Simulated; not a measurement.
Consider Ge in the diamond structure (space group Fd-3m, No. 227; a = 5.7612 Å). Axes: x, y, z lie along the cube axes.

Computed with DFT with PBE, PAW potentials and a 420 eV plane-wave cutoff, no spin-orbit coupling.

Strains are applied to the cell and any free atomic positions relax; under biaxial strain the out-of-plane vector relaxes too.

One change was made to it. Results:

The energy rises by 0.3 meV/atom; the pressure (mean of the normal stresses, compression positive) goes from zero to -0.4 GPa.

### Question
What was done to the base?
(A) biaxial strain −2.41 %, plane normal [001], relaxed out of plane
(B) uniaxial strain ε_zz = +0.66 %
(C) isotropic strain −0.37 %
(D) biaxial strain +1.70 %, plane normal [001], relaxed out of plane
(E) isotropic strain −4.93 %

### Answer
B, uniaxial strain ε_zz = +0.66 %. For comparison, the pressure in the other runs: biaxial strain +1.70 %, plane normal [001], relaxed out of plane gives -1.2 GPa; biaxial strain −2.41 %, plane normal [001], relaxed out of plane gives 2.0 GPa; isotropic strain −0.37 % gives 0.7 GPa; isotropic strain −4.93 % gives 12.9 GPa.

The mesh was chosen for an insulator and is coarse for the gapless case. Stability against distortions was not tested.
